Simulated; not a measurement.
Input:

```yaml
crystal:
  lattice:
    - [5.00476, 0.00000, 0.00000]
    - [0.00000, 5.21946, 0.00000]
    - [0.00000, 0.00000, 5.03269]
  atoms:
    - { symbol: Hf, position: [0.73252, 0.03301, 0.24144] }
    - { symbol: Hf, position: [0.26748, 0.96699, 0.74144] }
    - { symbol: Hf, position: [0.73252, 0.46699, 0.74144] }
    - { symbol: Hf, position: [0.26748, 0.53301, 0.24144] }
    - { symbol: O, position: [0.92865, 0.36787, 0.37927] }
    - { symbol: O, position: [0.07135, 0.63213, 0.87927] }
    - { symbol: O, position: [0.92865, 0.13213, 0.87927] }
    - { symbol: O, position: [0.07135, 0.86787, 0.37927] }
    - { symbol: O, position: [0.53988, 0.73395, 0.49229] }
    - { symbol: O, position: [0.46012, 0.26605, 0.99229] }
    - { symbol: O, position: [0.53988, 0.76605, 0.99229] }
    - { symbol: O, position: [0.46012, 0.23395, 0.49229] }
```

Space group of this cell: Pca2_1. The cell is taken as given; by r2SCAN its mean pressure is 4.0 GPa.

Computed with r2SCAN (plane waves, PAW).

The current runs along the normal of the first two printed vectors; no spin-orbit coupling. Scaled by the factor s: the length along the current (ions clamped). Meshes 6×6×6 and 6×6 across the current in all rows.

| s | mean pressure (GPa) | band gap (eV) |
|---|---|---|
| 0.97 | 12.8 | ? |
| 1.00 | 4.0 | 5.00 |
| 1.03 | -3.5 | 4.90 |

Question: Take the slope of the band gap against ln s from the two given rows, extrapolate to s = 0.97, and say what the run there gives.

Answer: Slope = (4.90 − 5.00) / ln 1.03 = -3.38 eV. The line gives 5.00 + (-3.38) × ln 0.97 = 5.10 eV. The run gives 5.09 eV, slightly under the line; gaps rounded to 0.01 eV don't settle the size of so small a miss.
